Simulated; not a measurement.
Defect migration in monoclinic ZrO2 with all lengths changed by +1 %: interstitial H, charge state +1. Method: PBE, PAW (plane waves to 420 eV).

Settings: 96 host sites, the strained lattice (strain from the relaxed PBE one, atoms relaxed), the Γ point alone, smearing 0.01 eV, spin-restricted, no image-charge correction. Energies are static. The charge state is imposed; whether it is stable for some Fermi level was not computed. Sites that were not tried may lie lower.

The step: a direct jump of one H atom; the atom moves 2.14 Å along (0.20, -0.16, 0.34) of the unit cell; the moving atom starts with neighbours O at 0.99, O at 1.96 Å and ends with O at 0.98, O at 2.18 Å. On the band's own sampling the forward barrier is 0.35 eV. Harmonic modes of the moving H atom alone, all others held, come from finite differences of 0.015 Å. The saddle point's order was not checked.

**Question.** Give the atom's modes at both geometries.

**Answer.** start 21.2, 26.8, 99.1 THz; saddle point 24.6i, 33.5 and 48.2 THz.

**Question.** What attempt frequency and zero-point change of the barrier follow from these modes alone, and what classical rate at 500 K?

**Answer.** ν = (21.2 × 26.8 × 99.1) / (33.5 × 48.2) ≈ 35 THz. The zero-point energy changes the barrier by h/2 × (81.7 − 147.2) THz = -0.135 eV. The classical rate is ν exp(−0.35/0.0431) ≈ 1e10 s⁻¹. One atom's modes give a rough prefactor, not that of the whole cell.
